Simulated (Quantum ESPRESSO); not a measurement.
Quantum ESPRESSO run on CdSe (P6_3mc, 12 atoms in the cell): self-consistent single point.

Level of theory: LDA (PZ), GBRV 1.5 ultrasoft (LDA) pseudopotentials (plane waves; Quantum ESPRESSO).

```
CELL_PARAMETERS angstrom
      4.37812     0.00000     0.00000
     -2.18906     3.79156     0.00000
      0.00000     0.00000    21.48326
ATOMIC_POSITIONS crystal
  Cd 0.00000 0.00000 0.00000
  Cd 0.00000 0.00000 0.50000
  Cd 0.66667 0.33333 0.83325
  Cd 0.33333 0.66667 0.33325
  Cd 0.66667 0.33333 0.16650
  Cd 0.33333 0.66667 0.66650
  Se 0.00000 0.00000 0.87460
  Se 0.00000 0.00000 0.37460
  Se 0.66667 0.33333 0.70785
  Se 0.33333 0.66667 0.20785
  Se 0.66667 0.33333 0.04150
  Se 0.33333 0.66667 0.54150
```

Reference input (self-consistent single point, DFT, LDA (PZ), plane waves, GBRV 1.5 ultrasoft (LDA) pseudopotentials): ecutwfc = 40 Ry; ecutrho = 200 Ry; occupations = smearing; smearing = methfessel-paxton; degauss = 0.0036749 Ry; potentials = {Cd: cd_lda_v1.uspp.F.UPF, Se: se_lda_v1.uspp.F.UPF}; K_POINTS = automatic 4 4 1 0 0 0; conv_thr = 1e-09 Ry; mixing_beta = 0.5. This run's input differs from it in these lines:

```diff
@@ -15,4 +15,4 @@
  ntyp = 2
- ecutwfc = 40
- ecutrho = 200
+ ecutwfc = 16
+ ecutrho = 80
  occupations = 'smearing'
```

Log, with long lists cut:

```
     Self-consistent Calculation

     iteration #  1     ecut=    16.00 Ry     beta= 0.50

---- Real-time Memory Report at c_bands before calling an iterative solver
           135 MiB given to the printing process from OS
            46 MiB allocation reported by mallinfo(arena+hblkhd)
------------------

     negative rho (up, down):  1.183E-01 0.000E+00

     total energy              =    -940.24656994 Ry
     estimated scf accuracy    <       1.75533322 Ry

     iteration #  2     ecut=    16.00 Ry     beta= 0.50

---- Real-time Memory Report at c_bands before calling an iterative solver
   [... lines left out ...]
           166 MiB given to the printing process from OS
            59 MiB allocation reported by mallinfo(arena+hblkhd)
------------------

     negative rho (up, down):  1.154E-01 0.000E+00

     total energy              =    -940.70731755 Ry
     estimated scf accuracy    <          2.8E-09 Ry

     iteration # 11     ecut=    16.00 Ry     beta= 0.50

---- Real-time Memory Report at c_bands before calling an iterative solver
           166 MiB given to the printing process from OS
            59 MiB allocation reported by mallinfo(arena+hblkhd)
------------------

     negative rho (up, down):  1.154E-01 0.000E+00
     End of self-consistent calculation

     the Fermi energy is     4.4734 ev

!    total energy              =    -940.70731755 Ry
     estimated scf accuracy    <          5.4E-10 Ry
     smearing contrib. (-TS)   =       0.00001491 Ry
     internal energy E=F+TS    =    -940.70733246 Ry

     convergence has been achieved in  11 iterations

     negative rho (up, down):  1.154E-01 0.000E+00

     Forces acting on atoms (cartesian axes, Ry/au):

     atom    1 type  1   force =     0.00000000    0.00000000   -0.00122780
     atom    2 type  1   force =     0.00000000    0.00000000   -0.00122780
     atom    3 type  1   force =     0.00000000    0.00000000   -0.00406203
     atom    4 type  1   force =     0.00000000    0.00000000   -0.00406203
     atom    5 type  1   force =     0.00000000    0.00000000    0.00120481
   [... lines left out ...]
     Total force =     0.007101     Total SCF correction =     0.000078
   [... lines left out ...]

     negative rho (up, down):  1.154E-01 0.000E+00
          total   stress  (Ry/bohr**3)                   (kbar)     P=    -1747.68
  -0.01191281  -0.00000000  -0.00000000        -1752.43       -0.00       -0.00
  -0.00000000  -0.01191281  -0.00000000           -0.00    -1752.43       -0.00
   0.00000000   0.00000000  -0.01181582            0.00        0.00    -1738.17

   JOB DONE.
```

The run converged in 11 iterations. Against the reference run the free energy rises by 6.77 eV/atom, the pressure goes from -4.21 to -174.8 GPa, the largest force goes from 0.055 to 0.104 eV/Å and the gap on the mesh goes from 0.195 to 0.216 eV.

The starting cell was generated: these elements placed on a structure prototype, without a prior relaxation; it need not be a known phase or ordering of this composition. Its lattice was rescaled by a random factor within 2.5 % of one. At the lowered cutoff the pressure carries the error of an incomplete plane-wave basis.
